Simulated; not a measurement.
LaPd3 (Pm-3m, No. 221), treated with PBE (PAW).

Run with plane-wave cutoff 500 eV, scalar-relativistic PAW data made under PBE.

Computed at the level's own relaxed cell.

Task: Predict the equilibrium volume per atom and lattice constant a.

Result: 
- equilibrium volume per atom: 18.93 Å³/atom
- lattice constant a: 4.231 Å

Spin–orbit coupling is not included.

Computed values are for the static lattice.
